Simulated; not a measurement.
Step 2 of the relaxation of Ta on the Si site in 3C silicon carbide, charge +1: positions (Å) and forces (eV/Å). Calculation: PBE, PAW (plane waves to 420 eV). 2×2×2 shifted k-points, no spin polarisation. The relaxation began from host sites, with small random moves. Other starts of this defect can end lower.

```
64
Lattice="8.7600 0.0000 0.0000 0.0000 0.0000 -8.7600 0.0000 8.7600 0.0000" Properties=species:S:1:pos:R:3:forces:R:3 pbc="T T T"
Ta    -0.0002    -0.0061     0.0100    0.5689    0.4937   -0.5923
Si     0.0270     2.2091    -2.2208   -0.7286    0.1664   -0.1452
Si     2.2338     2.2259    -0.0121   -0.5248    0.0759    0.2233
Si     2.1922     0.0144    -2.2204    0.7827   -0.4809    0.0456
C      1.0824     3.3028    -1.1215    0.1554   -0.3973    0.8628
C      1.1014     1.0812    -3.2615   -0.2687    0.2617   -0.8517
C      3.2733     1.0890    -1.0915    0.0591    0.1768   -0.2346
C      3.2874     3.2934    -3.2826   -0.0825   -0.1255    0.0355
Si    -0.0077     4.3798     0.0188    0.0030    0.1532   -0.6136
Si    -0.0011     6.5143    -2.2102   -0.3018    0.5740   -0.3485
Si     2.2101     6.5348    -0.0128    0.2830    0.1250    0.5058
Si     2.1826     4.3672    -2.1849    0.3637    0.3924   -0.3652
C      1.1783     7.5840    -1.1799   -0.4130   -0.0385    0.1937
C      1.0983     5.4583    -3.2929   -0.0103   -0.0557   -0.0623
C      3.2954     5.4627    -1.1027   -0.0307   -0.1093    0.1392
C      3.2930     7.6517    -3.3037   -0.0388    0.3275    0.2890
Si    -0.0132    -0.0214    -4.3767   -0.0136    0.3873    0.0076
Si     0.0158     2.2014    -6.5439   -0.9621    0.6676    0.5591
Si     2.2019     2.1977    -4.3695   -0.1058   -0.1220    0.0783
Si     2.2072     0.0060    -6.5319    0.2863   -0.1597    0.0471
C      1.1032     3.2941    -5.4476   -0.2050   -0.0459   -0.1842
C      1.1464     1.1778    -7.5501    0.6504   -0.1341   -1.0187
C      3.2931     1.1064    -5.4569   -0.0117   -0.1969    0.0575
C      3.2988     3.3018    -7.6509   -0.0807   -0.1348   -0.1431
Si    -0.0076     4.3804    -4.3794    0.0044   -0.0073    0.0197
Si     0.0494     6.5315    -6.5262   -1.0805    0.3384   -0.4512
Si     2.2039     6.5572    -4.3694   -0.2914    0.0969   -0.2664
Si     2.1958     4.3778    -6.5548   -0.1064   -0.0041   -0.1425
C      1.0833     7.6678    -5.4881    0.5097   -0.0624    0.6050
C      1.0771     5.4713    -7.6630    0.6104   -0.1293   -0.0353
C      3.2802     5.4676    -5.4748    0.1622    0.1265    0.0804
C      3.2818     7.6830    -7.6586   -0.2381   -0.4631   -0.0368
Si     4.3567     0.0081     0.0044    0.4689   -0.1817   -0.0256
Si     4.3745     2.1933    -2.2021   -0.0720   -0.0043    0.1406
Si     6.5319     2.2370     0.0254   -0.0883   -0.5760   -0.4471
Si     6.5371     0.0140    -2.2003   -0.2783   -0.6313   -0.8276
C      5.4519     3.2971    -1.1071    0.1905   -0.0690    0.2420
C      5.4564     1.1049    -3.2950    0.0327   -0.1414   -0.0153
C      7.5871     1.1306    -1.1934    0.2924    1.0167    0.8873
C      7.6460     3.2969    -3.3007    0.3572   -0.2384    0.1059
Si     4.3816     4.3818     0.0063   -0.0632    0.0867   -0.0746
Si     4.3828     6.5653    -2.1934   -0.1104    0.0661   -0.0714
Si     6.5348     6.5517    -0.0374   -0.0277   -0.0003    0.6184
Si     6.5567     4.3797    -2.2023    0.1268    0.0278    0.1982
C      5.4785     7.6683    -1.1063   -0.5104    0.1777    0.1721
C      5.4695     5.4747    -3.2804    0.0734    0.0278   -0.1988
C      7.6621     5.4837    -1.0887   -0.0385   -0.4229   -0.1058
C      7.6411     7.6618    -3.2994    0.4816   -0.0166    0.6599
Si     4.3813    -0.0053    -4.3783   -0.0693    0.0672   -0.0037
Si     4.3827     2.1848    -6.5586   -0.1582    0.3241    0.0637
Si     6.5618     2.1878    -4.3920   -0.1103    0.1986    0.2800
Si     6.5350    -0.0010    -6.5172   -0.2043    0.3095   -0.5421
C      5.4785     3.2883    -5.4784   -0.0601   -0.0126    0.0084
C      5.4502     1.0974    -7.6453    0.4098   -0.0572   -0.2837
C      7.6357     1.0899    -5.4697    0.7326    0.0957    0.0262
C      7.6624     3.3004    -7.6844    0.1508   -0.4009    0.6632
Si     4.3831     4.3766    -4.3788    0.0057    0.0923   -0.0387
Si     4.3822     6.5653    -6.5597   -0.2344    0.1313   -0.1160
Si     6.5719     6.5748    -4.3677   -0.3364   -0.2672   -0.2483
Si     6.5690     4.3838    -6.5688   -0.0400    0.1055    0.0504
C      5.4673     7.6575    -5.4673   -0.1282   -0.0992    0.2612
C      5.4600     5.4720    -7.6538    0.2350    0.0605   -0.3215
C      7.6600     5.4796    -5.4678    0.1438   -0.1432   -0.0215
C      7.5853     7.6446    -7.6195   -0.1167   -1.2218    0.7059
```

The cell's energy here lies 0.39 eV above the relaxed end, reached after 5 steps.
